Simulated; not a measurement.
We look at the formation energy of SnO (zinc blende, F-43m) from the elements. Reaction: Sn (white tin) + 1/2 O2 (gas) → SnO (zinc blende). The sign is products less reactants. The value is per atom of the solid.

SnO (zinc blende, F-43m), 2 atoms in the cell; this is a structure built by hand that this text hasn't matched to a measured one; metallic (partly filled levels) with PBE, k-point mesh 12×12×12 on the run's own vectors.
```
CELL_PARAMETERS angstrom
      0.00000     2.73766     2.73766
      2.73766     0.00000     2.73766
      2.73766     2.73766     0.00000
ATOMIC_POSITIONS crystal
  O  0.25000 0.25000 0.25000
  Sn 0.00000 0.00000 0.00000
```

Sn (white tin, I4₁/amd), 2 atoms in the cell, k-point mesh 22×22×22 on the run's own vectors. Conventional cell: a = 5.946 Å, b = 5.946 Å, c = 3.217 Å, α = 90.00°, β = 90.00°, γ = 90.00°.

An isolated O2 molecule (triplet) in a box of 11 × 11 × 13 Å.

All numbers come from an electronic-structure code, plane waves with PAW, its PAW set soft_1, cutoff 420 eV, 500 eV for r2SCAN. The structures are at rest with PBE; other levels are single points on them. HSE06 runs on coarser k-point meshes, mended by the PBE difference between the two meshes. Some cells are metallic or hold partly filled levels, where a hybrid on a coarse mesh is less sure. Neutral cells; Fermi-Dirac smearing of at most 0.10 eV in the solids, energies taken to zero width. The lattices are those relaxed with PBE, so at other levels the solids can be strained, which adds to the spread. A dispersion term (D3(BJ), or D4 for r2SCAN) was computed beside these levels and is taken off wherever the name lacks it. Space groups of crystals are read within 0.01 Å. Nuclei at rest; no vibrational terms. Spin-orbit coupling is left out.

**Question.** What is the computed value (r2SCAN)?

**Answer.** -0.78 eV/atom, for Sn (white tin) + 1/2 O2 (gas) → SnO (zinc blende).

**Question.** What do the other levels give, and how wide is the spread?

**Answer.** 
| Functional | value (eV/atom) | less r2SCAN |
|---|---|---|
| HSE06 | -0.63 | 0.15 |

The levels shown span 0.15 eV/atom, from r2SCAN (-0.78) to HSE06 (-0.63).
